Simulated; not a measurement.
**Response to strain in ZrO2**

Consider ZrO$_{2}$ (space group P4_2/nmc, No. 137).

```yaml
crystal:
  lattice:
    - [3.62104, 0.00000, 0.00000]
    - [0.00000, 3.62104, 0.00000]
    - [0.00000, 0.00000, 5.28293]
  atoms:
    - { symbol: Zr, position: [0.00000, 0.00000, 0.00000] }
    - { symbol: Zr, position: [0.50000, 0.50000, 0.50000] }
    - { symbol: O, position: [0.00000, 0.50000, 0.19276] }
    - { symbol: O, position: [0.00000, 0.50000, 0.69276] }
    - { symbol: O, position: [0.50000, 0.00000, 0.30724] }
    - { symbol: O, position: [0.50000, 0.00000, 0.80724] }
```

Cartesian axes are those of the cell as printed.

Strains are applied to the cell and any free atomic positions relax; under biaxial strain the out-of-plane vector relaxes too; under stress the whole cell relaxes.

All numbers come from Kohn–Sham DFT with the PBE functional, run with PAW and 420 eV plane waves, scalar-relativistic without spin-orbit coupling.

Notes on the quantities. pressure: mean of the normal stresses, compression positive.

```csv
change,pressure,volume per atom,electron mass
base,0.00 GPa,11.54 Å³,"2.3 mₑ along c, 0.61 mₑ across (at Γ)"
"biaxial strain +1.13 %, plane normal [001], relaxed out of plane",-3.81 GPa,11.76 Å³,[?]
isotropic strain −1.53 %,8.91 GPa,11.02 Å³,[?]
uniaxial strain ε_xx = −3.16 %,[?],11.18 Å³,"2.3 mₑ along z, 0.63 mₑ across (at Γ)"
uniaxial strain ε_zz = −2.19 %,2.92 GPa,11.29 Å³,[?]
tensor shear ε_xz = +0.40 %,0.03 GPa,11.54 Å³,"2.3 mₑ along z, 0.61 mₑ across (at Γ)"
"uniaxial stress, 5 GPa compression along x",–,11.47 Å³,"2.3 mₑ along z, 0.63 mₑ across (at Γ)"
```

Some entries are withheld; estimate them.


- biaxial strain +1.13 %, plane normal [001], relaxed out of plane, electron mass: 2.3 mₑ out of plane, 0.60 mₑ in plane (at Γ)
- isotropic strain −1.53 %, electron mass: 2.2 mₑ along c, 0.61 mₑ across (at Γ)
- uniaxial strain ε_xx = −3.16 %, pressure: 6.98 GPa
- uniaxial strain ε_zz = −2.19 %, electron mass: 2.2 mₑ along z, 0.58 mₑ across (at Γ)

The levels and masses belong to the bands next to the band gap. Masses are band curvatures over ±0.01 Å⁻¹ around the edge. Beyond what the load breaks, stability against distortions was not tested. This is not the structure that ZrO2 has at room temperature and ambient pressure.
